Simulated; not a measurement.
**Input and output of a self-consistent single point for Mo3TlTe3 (P6_3/m, 14 atoms in the cell) (unnamed code)**

Level of theory: r2SCAN, default PAW files made with PBE (plane waves; the unnamed code).

This input was run:

Unnamed-code input:
```yaml
crystal:
  lattice:
    - [9.428000, 0.000000, 0.000000]
    - [-4.714000, 8.164888, 0.000000]
    - [0.000000, 0.000000, 4.583000]
  atoms:
    - { symbol: Mo, position: [0.176000, 0.138000, 0.250000] }
    - { symbol: Mo, position: [0.038000, 0.176000, 0.750000] }
    - { symbol: Mo, position: [0.862000, 0.038000, 0.250000] }
    - { symbol: Mo, position: [0.824000, 0.862000, 0.750000] }
    - { symbol: Mo, position: [0.962000, 0.824000, 0.250000] }
    - { symbol: Mo, position: [0.138000, 0.962000, 0.750000] }
    - { symbol: Tl, position: [0.666667, 0.333333, 0.250000] }
    - { symbol: Tl, position: [0.333333, 0.666667, 0.750000] }
    - { symbol: Te, position: [0.068000, 0.369000, 0.250000] }
    - { symbol: Te, position: [0.699000, 0.068000, 0.750000] }
    - { symbol: Te, position: [0.631000, 0.699000, 0.250000] }
    - { symbol: Te, position: [0.932000, 0.631000, 0.750000] }
    - { symbol: Te, position: [0.301000, 0.932000, 0.250000] }
    - { symbol: Te, position: [0.369000, 0.301000, 0.750000] }
basis:
  ecutwfc: 500.0
kpoints:
  mp_grid: { grid: [3, 3, 5] }
hamiltonian:
  xc: r2scan
  pseudopotentials: { kind: paw }
scf:
  occupations: { method: gaussian, width: 0.2 }
output:
  forces: true
  eigenvalues: true
  stress: true
```

Log, with long lists cut:

```
WARN the atoms were moved onto the symmetric positions of the space group found under crystal.symmetry.tolerance 1.0e-5 (fractional …
WARN dft: RAYON_NUM_THREADS=1 ignored (pool sized by the plan → 1); use --threads N
Pseudopotentials: kind: paw
Pseudopotential: Mo, paw, valence charge 14
Pseudopotential: Tl, paw, valence charge 13
Pseudopotential: Te, paw, valence charge 16
Crystal: 14 atoms, lattice volume = 352.793 Å³
Basis set: ecut = 500 eV, 8921 PW (Γ), exchange–correlation on 288×288×144 points (64 copies of the dense FFT grid, shifted against one another)
Bands: 124, of which v1, the nominal top of the filled ones, is band 103 counted from 1 (102 counted from 0)
Symmetry: 12 space group operations
Space group: P63/m (ITA 176), of the structure as read, at distance tolerance 7.1e-5 Å
k-points: 9 of 45
PAW frozen core: Mo, regenerated for the run's functional
PAW frozen core: Tl, regenerated for the run's functional
PAW frozen core: Te, regenerated for the run's functional
Initial density: superposition of atomic densities (neutral atoms: chi_scale 0, normalization atom), corrected by the library's trained network
Initial wavefunctions: pseudopotential atomic-orbital guess
Eigensolver: davidson
Functional: x = r2scan, c = r2scan; τ floored in thin density (d = 2e-4 eV/Å³)
SCF iter   1: F=—  HF=-94696.412342 eV  |F-HF|=—  |Δ(HF+E_count)|=         —  Δρ=1.06e-2  dr2=1.05e0  dr2_τ=1.85e-1  ethr=1.77e-3  ⟨swp⟩=5.4  Hψ=3846  notcnv=0
all-band conjugate gradients solve this SCF's bands
preconditioner: auto → Resta (q_TF=auto, 2.494 Å⁻¹)
SCF iter   2: F=—  HF=-94696.418875 eV  |F-HF|=—  |Δ(HF+E_count)|=   6.53e-3  Δρ=4.01e-3  dr2=5.18e-2  dr2_τ=2.19e-2  ethr=5.09e-4  ⟨swp⟩=2.0  Hψ=1464  notcnv=0  defer=15
SCF iter   3: F=—  HF=-94696.427048 eV  |F-HF|=—  |Δ(HF+E_count)|=   8.17e-3  Δρ=2.42e-3  dr2=1.35e-2  dr2_τ=6.09e-4  ethr=2.52e-5  ⟨swp⟩=2.0  Hψ=1311  notcnv=0  defer=15
SCF iter   4: F=—  HF=-94696.433539 eV  |F-HF|=—  |Δ(HF+E_count)|=   6.49e-3  Δρ=6.55e-4  dr2=1.42e-3  dr2_τ=5.16e-5  ethr=6.56e-6  ⟨swp⟩=2.0  Hψ=1457  notcnv=0  defer=15
SCF iter   5: F=—  HF=-94696.433978 eV  |F-HF|=—  |Δ(HF+E_count)|=   4.39e-4  Δρ=1.14e-4  dr2=8.11e-5  dr2_τ=1.37e-6  ethr=6.87e-7  ⟨swp⟩=2.9  Hψ=1941  notcnv=0  defer=15
SCF iter   6: F=—  HF=-94696.433890 eV  |F-HF|=—  |Δ(HF+E_count)|=   8.83e-5  Δρ=2.73e-5  dr2=4.05e-6  dr2_τ=1.43e-7  ethr=3.94e-8  ⟨swp⟩=2.0  Hψ=1510  notcnv=0  defer=18
SCF iter   7: F=—  HF=-94696.433891 eV  |F-HF|=—  |Δ(HF+E_count)|=   1.22e-6  Δρ=6.44e-6  dr2=3.07e-7  dr2_τ=5.32e-9  ethr=1.97e-9  ⟨swp⟩=2.1  Hψ=1512  notcnv=0  defer=19
SCF iter   8: F=-94696.433891 eV  HF=-94696.433891 eV  |F-HF|=7.28e-11  |Δ(HF+E_count)|=   1.00e-7  Δρ=1.79e-6  dr2=1.57e-8  dr2_τ=8.98e-10  ethr=4.85e-11  ⟨swp⟩=10.1  Hψ=4819  notcnv=0
SCF 1 converged in 8 iterations: F = -94696.433891 eV  dr2 = 1.57e-8
SCF converged after 8 iterations
Free energy (F): -94696.433891 eV
Harris-Foulkes:  -94696.433891 eV  (|F-HF|=7.28e-11)
Internal energy: -94696.432306 eV  (E = F + TS)
E sigma→0 (E₀):  -94696.433099 eV
Entropy (-TS):   -0.001585 eV (-0.113 meV/atom)
Fermi energy:    12.481434 eV
--- Per-component energies (eV) ---
  E_band       = -2379.834932
  E_kinetic    = 4411.647030
  E_local      = -21460.315061  (includes V_loc(G=0)·N_el)
  E_nonlocal   = -361.336499
  E_hartree    = 10586.857159
  E_xc         = -2207.868910
  E_vxc        = -2531.211570  (∫ρ·V_xc dr)
  E_paw        = -67808.464386  (= ΣΔE_a)
  E_vpaw       = -3779.006942  (= ΣTr[D̂ρ^β])
  E_aug_tail   = -0.000171  (compensation charges beyond the density's cutoff)
  E_vtau       = 166.659412  (kinetic-family band-sum trace: ∫τ·v_τ [+ j·A + Jᵃ·Aᵃ] dr)
  E_ewald      = -17859.412902
  E_core_change = 2.461433  (= ΣΔE_core)
  E_smearing   = -0.001585  (= −TS)
  E_closure    = 0.000000  (closes the sum)
  Σ components = -94696.433891   (vs F -94696.433891, Δ=0.00e0)
--- Forces (eV/Å), atoms counted from 1 ---
  atom   1  Mo    -0.33946732     0.53738595     0.00000000
  atom   2  Mo    -0.63512355    -0.02529434     0.00000000
  atom   3  Mo    -0.29565623    -0.56268030     0.00000000
  atom   4  Mo     0.33946732    -0.53738595     0.00000000
  atom   5  Mo     0.63512355     0.02529434     0.00000000
  atom   6  Mo     0.29565623     0.56268030     0.00000000
  atom   7  Tl     0.00000000    -0.00000000     0.00000000
  atom   8  Tl     0.00000000     0.00000000     0.00000000
  atom   9  Te     0.04586896     0.60420939     0.00000000
  atom  10  Te    -0.50032620     0.34182838     0.00000000
  atom  11  Te    -0.54619517    -0.26238101     0.00000000
  atom  12  Te    -0.04586896    -0.60420939     0.00000000
  atom  13  Te     0.50032620    -0.34182838     0.00000000
  atom  14  Te     0.54619517     0.26238101     0.00000000
  max |Σ_I F_I| component: 1.67e-16 eV/Å
--- Stress (GPa, compression-positive) ---
        4.401959       0.000000       0.000000
       -0.000000       4.401959       0.000000
        0.000000       0.000000       3.002519
  P = ⅓ Tr σ = 3.9355 GPa (39.355 kbar)
  The stress holds the Pulay correction. Without it, at fixed plane waves, as pw.x and ABINIT print it: P = 3.9037 GPa
--- Band table (eV; the first three rows and the last of 9) ---
  k-point 0: bands = ["-50.7164", "-50.5103", "-50.5103", "-50.4786", "-50.3927", "-50.3927", "-25.4724", "-25.4571", "-25.4571", "-25.4570", "-25.4570", "-25.4528", "-25.4528", "-25.4423", "-25.4415", "-25.4407", "-25.4407", "-25.4353", "-25.4275", [...]
  k-point 1: bands = ["-50.6941", "-50.5017", "-50.4991", "-50.4991", "-50.4040", "-50.4040", "-25.4602", "-25.4579", "-25.4579", "-25.4577", "-25.4577", "-25.4472", "-25.4472", "-25.4425", "-25.4413", "-25.4391", "-25.4391", "-25.4351", "-25.4267", [...]
  k-point 2: bands = ["-50.6353", "-50.5618", "-50.4698", "-50.4698", "-50.4334", "-50.4334", "-25.4578", "-25.4578", "-25.4576", "-25.4576", "-25.4442", "-25.4424", "-25.4394", "-25.4394", "-25.4392", "-25.4372", "-25.4372", "-25.4363", "-25.4244", [...]
  k-point 8: bands = ["-50.6353", "-50.5618", "-50.4698", "-50.4698", "-50.4334", "-50.4334", "-25.4578", "-25.4578", "-25.4577", "-25.4577", "-25.4438", "-25.4425", "-25.4398", "-25.4398", "-25.4390", "-25.4367", "-25.4367", "-25.4365", "-25.4245", [...]
```

The run converged in 8 iterations.

The starting cell comes from a database of published, mostly measured structures (it also holds non-ambient and calculated ones), without a prior relaxation at this level. Spin-orbit coupling is off. Spin polarisation is off. With a pressure of about 4 GPa the cell is away from its equilibrium volume at this level. The unnamed code's pressure includes its estimate of the finite-basis (Pulay) stress.

Cost on one core of a shared machine: roughly 50 s.
